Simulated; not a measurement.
Take AlN in the zinc blende structure (space group F-43m, No. 216; a = 4.403 Å) as the base. Axes: x, y, z lie along the cube axes.

Method: PBE (plane waves to 420 eV, PAW, no spin-orbit coupling), earlier PAW set.

Before the change:

| Quantity | Value |
|---|---|
| Band gap | 3.31 eV |
| Smallest direct gap | 3.98 eV |

Modification: a free-standing slab of 7 layers (14 atoms, 2 a layer) is cut normal to [110], with 15 Å of vacuum and the in-plane cell held at bulk.

### Question
How does this affect the band gap, change of the spacing d23 from its bulk value of 1.557 Å, gap character, smallest direct gap and excess energy per area of both faces?

### Answer
The band gap drops by 0.78 eV to 2.53 eV; the change of the spacing d23 from its bulk value of 1.557 Å amounts to +2.1 %; the gap character comes out as indirect, U → Γ; the smallest direct gap shrinks by 1.24 eV, from 3.98 eV to 2.74 eV; the excess energy per area of both faces (slab less bulk energy over the cell's area: twice a surface energy) comes out as 4.45 J/m².

The excess energy carries the mismatch between the slab's and the bulk's meshes. Whether these cells are dynamically stable was not tested. This is not the structure that AlN has at room temperature and ambient pressure. Labels are those of the standard path for the cell's own space group.

The program is a quantum-chemistry and plane-wave code.
